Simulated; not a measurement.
Consider a 16-atom cell of (Zn,Cd)GeAs2 started in the chalcopyrite structure, site fractions Zn 0.500, Cd 0.500, short-range order 0.00 among the nearest mixed sites of the first mixed sublattice (0 is random, a negative value favours unlike neighbours), space group P222_1 at the end, an ordered arrangement that its symmetry holds. Its start:

```yaml
crystal:
  lattice:
    - [5.91573, 0.00000, 0.00000]
    - [0.00000, 5.92689, 0.00000]
    - [0.00000, 0.00000, 11.46873]
  atoms:
    - { symbol: Cd, position: [0.00000, 0.00000, 0.99534] }
    - { symbol: Zn, position: [0.50000, 0.50000, 0.50657] }
    - { symbol: Cd, position: [0.00000, 0.50000, 0.25466] }
    - { symbol: Zn, position: [0.50000, 0.00000, 0.74343] }
    - { symbol: Ge, position: [0.00000, 0.00000, 0.50458] }
    - { symbol: Ge, position: [0.50000, 0.50000, 0.99209] }
    - { symbol: Ge, position: [0.50000, 0.00000, 0.25791] }
    - { symbol: Ge, position: [0.00000, 0.50000, 0.74542] }
    - { symbol: As, position: [0.24771, 0.25000, 0.62500] }
    - { symbol: As, position: [0.72123, 0.75000, 0.12500] }
    - { symbol: As, position: [0.74028, 0.26073, 0.86176] }
    - { symbol: As, position: [0.25972, 0.76073, 0.38824] }
    - { symbol: As, position: [0.27877, 0.25000, 0.12500] }
    - { symbol: As, position: [0.75229, 0.75000, 0.62500] }
    - { symbol: As, position: [0.74028, 0.23927, 0.38824] }
    - { symbol: As, position: [0.25972, 0.73927, 0.86176] }
```

The numbers are results of PBE (plane waves to 420 eV, PAW), not measurements. No spin–orbit coupling; PBE gaps are too small against experiment. Its k-point mesh 4×4×2, Fermi–Dirac width 0.01 eV.

**Question.** Predict the alloy's volume, bond lengths and gap.

**Answer.** 
- volume per atom: 24.90 Å³
- As–Ge bonds (within 1.22 times the sum of covalent radii): 2.485 Å on average, from 2.480 to 2.490 (16)
- As–Cd bonds (within 1.22 times the sum of covalent radii): 2.635 Å on average, from 2.633 to 2.636 (8)
- As–Zn bonds (within 1.22 times the sum of covalent radii): 2.519 Å on average, from 2.518 to 2.520 (8)
- PBE gap over the k-point mesh: 0.09 eV, at Γ. This is no ordinary semiconductor gap: PBE puts the s-like level, normally the conduction edge, below the top As p-like levels, and the 0.09 eV is a splitting among those. Bands may come closer or cross between the points of this coarse mesh.
